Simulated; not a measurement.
## CdTe with two functionals, isotropic strain −0.20 %

Start from CdTe in the rock salt structure (space group Fm-3m, No. 225; a = 6.1267 Å; relaxed with 0.1 eV smearing).

(Cell as relaxed with PBE.)

Levels (PAW): PBE (420 eV, no spin-orbit coupling); PBEsol (420 eV, without spin-orbit coupling).

Each level relaxes its own structure.

| base | PBE | PBEsol |
|---|---|---|
| volume per atom | 28.75 Å³ | 27.01 Å³ |
| lattice parameter a | 6.127 Å | 6.000 Å |
| band gap | zero | zero |

It is then changed as follows: an isotropic linear strain of −0.20 %; the atoms relax in the strained cell.

| quantity | PBE | PBEsol |
|---|---|---|
| energy relative to the base (free energy F) | +0.1 meV/atom | +0.2 meV/atom |
| pressure | 0.27 GPa | 0.34 GPa |
| band gap | zero | zero |

The two agree on the zero band gap; PBEsol gives the higher pressure at the same strain. Neither level is exact; PBEsol is the comparison here, not a measurement.

Whether these cells are dynamically stable was not tested. All final runs are without spin polarisation. This is not the structure that CdTe has at room temperature and ambient pressure.
